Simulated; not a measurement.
Bader charge (e) of the atoms of the slab's upper half, from the top down, for the (0001) surface of hcp Os, clean 1x1 (bottom of the slab: a bare face, its two planes held).

All values below come from PBE (plane waves to 420 eV, PAW).

Model: 6-atom slab, 10.9 Å thick at the start, 16x16x1 mesh, Fermi-Dirac 0.1 eV, dipole correction, 2 atoms held, the rest relaxed; held to the start's symmetry, so lower structures may exist; no spin, no spin-orbit, no U.

| atom | depth (Å) | Bader charge (e) |
|---|---|---|
| Os6 | 0.00 | -0.07 |
| Os5 | 2.09 | 0.09 |
| Os4 | 4.26 | -0.02 |
